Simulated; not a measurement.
**Zinc-blende InN (metastable phase): cohesive energy by level of theory**

No measured value is used here.

```tsv
level (code)	value (eV/atom)	cell (Å³/atom)
LDA	4.60	15.07
PBE	3.67	16.09
PBE-D4	3.97	15.68
r²SCAN	3.68	15.62
r²SCAN-D4	3.79	15.49
B3LYP (VWN-RPA form)	3.26	16.01
LC-ωPBE	3.73	14.95
PBE0-D3(BJ)	3.81	15.13
r²SCAN0	3.48	15.25
Hartree–Fock	1.61	15.53
```

Free atoms are spin-polarised, in the lowest state found; at levels without +SOC their spin–orbit coupling is left out.  Density-functional levels without +SOC have no spin–orbit coupling, which shifts binding energies of heavy elements. Each level is taken at its own relaxed cell. Cutoffs and k meshes differ between the levels. The program's density-functional and Hartree–Fock values are scalar-relativistic unless marked +SOC, with PAW data made under PBE.

The program is a quantum-chemistry and plane-wave code.
